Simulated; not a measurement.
**Ti2N (P4₂/mnm, No. 136, 6 atoms in the cell; start mp-8282)**

The numbers are results of r²SCAN (PAW), not measurements.

Run with plane-wave cutoff 560 eV, 12×12×18 k mesh (along the axes of the cell as run), Fermi–Dirac smearing 0.05 eV, no spin polarisation, scalar-relativistic PAW data made under PBE.

Cell (relaxed at this level):

```cif
data_N2Ti4
_chemical_formula_sum 'Ti4 N2'
_space_group_name_H-M_alt 'P42/mnm'
_space_group_IT_number 136
_space_group_name_Hall '-P 4n 2n'
_cell_length_a 4.93525
_cell_length_b 4.93525
_cell_length_c 3.02293
_cell_angle_alpha 90.000
_cell_angle_beta 90.000
_cell_angle_gamma 90.000
loop_
_atom_site_label
_atom_site_type_symbol
_atom_site_symmetry_multiplicity
_atom_site_Wyckoff_symbol
_atom_site_fract_x
_atom_site_fract_y
_atom_site_fract_z
_atom_site_occupancy
Ti1 Ti 4 f 0.29696 0.29696 0.00000 1
N1 N 2 a 0.00000 0.00000 0.00000 1
```

```yaml
bulk modulus B0: 216 GPa
```

Note: the run has no spin polarisation, so it can have missed a magnetic state; the bulk modulus is −V dP/dV from two relaxed cells at ±2 % in volume; the relaxation could not lower the start's symmetry, so the cell can be a saddle point above a distorted one.

Computed values are for the static lattice.

The result took roughly 5 core-minutes.

A start named mp-… is a Materials Project structure, which need not be a measured phase.
